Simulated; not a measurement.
What isotropic strain −3.00 % does to K2Te

Consider K₂Te in the anti-fluorite structure (space group Fm-3m, No. 225; a = 8.0909 Å).

It is then changed as follows: the cell is scaled by 0.9700 in all directions; the atoms relax in the strained cell.

All numbers come from PBEsol (PAW; 420 eV plane waves; spin-orbit coupling left out). Γ-centred 7×7×7 mesh, Fermi–Dirac width 0.05 eV.

The volume per atom decreases by 3.854 Å³ to 40.28 Å³ and the space group stays Fm-3m (No. 225). The shortest interatomic distance falls by 0.105 Å (3.503 Å → 3.398 Å) and the energy goes up by 18 meV/atom. The pressure grows by 1.60 GPa, from 0.01 GPa to 1.61 GPa and the band gap increases by 0.20 eV, from 2.16 eV to 2.36 eV. The gap character becomes indirect, U → Γ (base: indirect, from a point on the Γ–K line → Γ) and the smallest direct gap rises by 0.25 eV (2.23 eV → 2.48 eV). The electron mass stays 0.29 mₑ (at Γ) and the valley order (the lowest conduction-band minima on the path, energy above the VBM, named in the base's zone) stays the same, with the energies going from Γ 2.16 eV; X along ⟨100⟩ 3.07 eV to Γ 2.36 eV; X along ⟨100⟩ 3.06 eV.

Final structure:

```
K2Te
1.0
    0.00000     3.92409     3.92409
    3.92409     0.00000     3.92409
    3.92409     3.92409     0.00000
K Te
2 1
Direct
  0.25000   0.25000   0.25000
  0.75000   0.75000   0.75000
  0.00000   0.00000   0.00000
```

With Te present, leaving out spin-orbit coupling can change the band edges. Masses are band curvatures over ±0.01 Å⁻¹ around the edge. Whether these cells are dynamically stable was not tested.
